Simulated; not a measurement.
Consider the following.

```
CELL_PARAMETERS angstrom
      5.73124    -1.70916     0.00000
      5.73124     1.70916     0.00000
     -1.30461     0.00000     6.38852
ATOMIC_POSITIONS crystal
  O  0.77007 0.77007 0.68505
  O  0.22993 0.22993 0.31495
  O  0.50000 0.50000 0.00000
  O  0.00000 0.00000 0.50000
  Mg 0.64602 0.64602 0.40474
  Ba 0.12357 0.12357 0.85983
  Mg 0.35398 0.35398 0.59526
  Ba 0.87643 0.87643 0.14017
```

No spin polarisation.

Computed with an electronic-structure code, r2SCAN, PAW, cutoff 500 eV, without spin-orbit coupling. k-mesh 10×10×5 (Γ-centred); smearing 0.05 eV (Fermi–Dirac).

Q: Predict the band gap and gap character.

A: 
- Band gap: 3.08 eV
- Gap character (in this cell's own zone, which can be folded): indirect, L₂ → Y₂

Each cell is one ordered arrangement of few atoms, which overstates ordering effects compared with a random alloy. Whether these cells are dynamically stable was not tested. The cell was made from MgO by this change: x(Ba) = 0.5, 8 atoms, C2/m.
